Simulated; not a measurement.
Starting structure for the (100) surface of rock-salt TiN, half the Ti sites of the top plane empty, c(2x2) (bottom of the slab: a bare face, its two planes held).

```
CELL_PARAMETERS angstrom
      3.00301     3.00301     0.00000
     -3.00301     3.00301     0.00000
      0.00000     0.00000    27.00000
ATOMIC_POSITIONS crystal
  N  0.00000 0.00000 0.30338
  N  0.50000 0.50000 0.30338
  Ti 0.50000 0.00000 0.30338
  Ti 0.00000 0.50000 0.30338
  N  0.50000 0.00000 0.38203
  N  0.00000 0.50000 0.38203
  Ti 0.00000 0.00000 0.38203
  Ti 0.50000 0.50000 0.38203
  N  0.00000 0.00000 0.46068
  N  0.50000 0.50000 0.46068
  Ti 0.50000 0.00000 0.46068
  Ti 0.00000 0.50000 0.46068
  N  0.50000 0.00000 0.53932
  N  0.00000 0.50000 0.53932
  Ti 0.00000 0.00000 0.53932
  Ti 0.50000 0.50000 0.53932
  N  0.00000 0.00000 0.61797
  N  0.50000 0.50000 0.61797
  Ti 0.50000 0.00000 0.61797
  Ti 0.00000 0.50000 0.61797
  N  0.50000 0.00000 0.69662
  N  0.00000 0.50000 0.69662
  Ti 0.50000 0.50000 0.69662
```

Calculation: PBE (plane waves to 420 eV, PAW).

Slab: 23 atoms, 10.6 Å thick at the start with caps and adatoms (thin: gaps and levels are the slab's own); k 9x9x1, smearing 0.1 eV, dipole-corrected; 8 atoms held, the rest relaxed; symmetry of the start imposed; no spin, no spin-orbit, no U. Held atoms (counted from 1): 1, 2, 3, 4, 5, 6, 7, 8.

Which atoms move most when this structure relaxes, how far, and what energy is gained?

the energy falls by 1.01 eV. It is one candidate, not shown to be the stable structure of the face. Moves over a fifth of the largest (Å, atoms counted from 1):

```tsv
atom	Δx	Δy	Δz
Ti19	0.00	0.00	0.26
Ti20	0.00	0.00	0.26
N18	0.00	0.00	0.17
N17	0.00	0.00	-0.10
Ti15	0.00	0.00	0.06
```

Path of the relaxation:

| step | E − E_final (eV) | largest force component (eV/Å) |
|---|---|---|
| 1 | 1.006 | 2.261 |
| 2 | 0.544 | 1.961 |
| 4 | 0.087 | 0.991 |
| 5 | 0.012 | 0.600 |
| 7 | 0.000 | 0.070 |
| 8 | 0.000 | 0.028 |
| 9 | 0.000 | 0.002 |
